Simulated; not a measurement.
**MnS, magnetic orders**

Base system: MnS in the rock salt structure (space group Fm-3m, No. 225; a = 5.1058 Å; ferromagnetic).

Each order is relaxed in cell and atoms; arrows give the starting signs on the magnetic atoms.

All numbers come from PBE, no SOC.

Notes on the quantities. energy relative to the base: σ→0; to 0.01 eV only: unlike meshes or grids; space group: of the atoms, moments ignored.

```tsv
variant	energy relative to the base	volume per atom	space group	band gap
base	0.00 eV/atom	16.64 Å³	Fm-3m (No. 225)	zero
non-magnetic	+0.63 eV/atom	12.93 Å³	Fm-3m (No. 225)	zero
↑↓ start, q = (0, 1/2, 1/2), 4 atoms	-0.01 eV/atom	16.81 Å³	I4/mmm (No. 139)	zero
↑↓ start, q = (0, 0, 1/2), 4 atoms	-0.07 eV/atom	16.89 Å³	R-3m (No. 166)	0.71 eV
```

The magnetic state is the one reached from the starting moments; the real material's order can differ, and small cells can't hold many antiferromagnetic ones. Whether these cells are dynamically stable was not tested. Spin-polarised in the final run: base, ↑↓ start, q = (0, 1/2, 1/2), 4 atoms and ↑↓ start, q = (0, 0, 1/2), 4 atoms; the other runs are not. In its common phase, real MnS is an antiferromagnetic insulator at low temperature.
